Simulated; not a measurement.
Base system: CsPbCl₃ in the cubic perovskite structure (space group Pm-3m, No. 221; a = 5.736 Å). Axes: x, y, z lie along the cube axes.

One thing is altered: the cell is stretched by 2.90 % along x with no lateral relaxation, atoms relaxed at fixed cell.

Levels (PAW): PBE (420 eV, spin-orbit coupling left out); r2SCAN (500 eV, without spin-orbit coupling); HSE06 (420 eV, no spin-orbit coupling); PBE+SOC (420 eV, spin-orbit coupling included).

One geometry, relaxed with PBE, under each level:

| level | band gap | lowest conduction level above the VBM at special points | electron mass | hole mass | pressure |
|---|---|---|---|---|---|
| PBE | 2.18 eV | A 2.18 eV; R 2.68 eV; M 2.78 eV; Z 3.11 eV | 0.13 mₑ along x, 0.95 mₑ across (at A) | 0.27 mₑ along x, 0.22 mₑ across (at A) | -0.55 GPa |
| r2SCAN | 2.56 eV | A 2.56 eV; R 3.07 eV; M 3.19 eV; Z 3.51 eV | – | – | -1.28 GPa |
| HSE06 | 2.91 eV | A 2.91 eV; R 3.44 eV; M 3.54 eV; Γ 4.56 eV | – | – | – |
| PBE+SOC | 1.06 eV | A 1.06 eV; R 1.90 eV; M 1.87 eV; Z 2.73 eV | 0.20 mₑ (at A) | 0.22 mₑ along x, 0.18 mₑ across (at A) | -0.62 GPa |

Single points use the geometry relaxed with PBE. Their cutoffs differ, which shifts pressures a little. HSE06 gaps are upper bounds (no full band path), and HSE06 levels were taken only at A, R, M and Γ, so Z is missing there and Γ need not be the next lowest. Differences between runs with and without spin-orbit coupling are approximate. With Pb present, leaving out spin-orbit coupling can change the band edges. The cells carry an imposed strain or load. Masses are band curvatures over ±0.01 Å⁻¹ around the edge. No phonon test of stability was made. Many cubic perovskites are stable only at high temperature; tilts and polar distortions were not tested. This is not the structure that CsPbCl3 has at room temperature and ambient pressure. Labels are those of the standard path for the cell's own space group.
